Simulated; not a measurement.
A 48-atom cell of F on the S site in monolayer 1H WS2, charge 0, off equilibrium (a step of a relaxation). Calculation: PBE, PAW (plane waves to 420 eV). 3×3×1 Γ-centred k-points, spin-polarised from a moment of 1 μB. The relaxation began from host sites, with small random moves.

```
48
Lattice="12.750 0.000 0.000 -6.375 11.041 0.000 0.000 0.000 20.000" Properties=species:S:1:pos:R:3 pbc="T T T"
W      0.010     1.824     9.959
F      1.697     0.938    11.426
S      1.617     0.941     8.434
W     -1.579     4.589    10.004
S      0.014     3.619    11.575
S     -0.017     3.650     8.398
W     -3.196     7.347    10.018
S     -1.594     6.426    11.581
S     -1.608     6.433     8.432
W     -4.784    10.192     9.996
S     -3.233     9.228    11.561
S     -3.230     9.195     8.448
W      3.142     1.848     9.997
S      4.714     0.938    11.566
S      4.738     0.959     8.453
W      1.588     4.543     9.994
S      3.165     3.631    11.575
S      3.208     3.640     8.441
W     -0.014     7.353    10.002
S      1.587     6.412    11.552
S      1.589     6.419     8.447
W     -1.644    10.146    10.011
S     -0.025     9.206    11.558
S     -0.034     9.211     8.448
W      6.368     1.840    10.020
S      7.978     0.918    11.576
S      7.958     0.928     8.433
W      4.783     4.588    10.019
S      6.380     3.684    11.586
S      6.368     3.672     8.439
W      3.190     7.354    10.001
S      4.782     6.439    11.577
S      4.792     6.429     8.445
W      1.584    10.122     9.999
S      3.202     9.213    11.554
S      3.200     9.208     8.444
W      9.573     1.829    10.000
S     11.208     0.937    11.577
S     11.166     0.949     8.396
W      7.968     4.590    10.006
S      9.568     3.671    11.571
S      9.566     3.675     8.435
W      6.377     7.365    10.017
S      7.962     6.424    11.584
S      7.963     6.435     8.440
W      4.817    10.150     9.995
S      6.408     9.242    11.570
S      6.424     9.201     8.439
```

Which atoms (counted from 1) feel the largest forces, and how much energy is released by the end of this relaxation?


| atom | Fx | Fy | Fz | size (eV/Å) |
|---|---|---|---|---|
| W10 | -0.16 | -0.64 | -0.09 | 0.67 |
| W1 | -0.43 | 0.24 | -0.45 | 0.67 |
| S3 | -0.37 | -0.05 | -0.45 | 0.58 |
| W13 | 0.35 | -0.32 | 0.30 | 0.56 |
Relaxation lowers the energy by 0.27 eV.
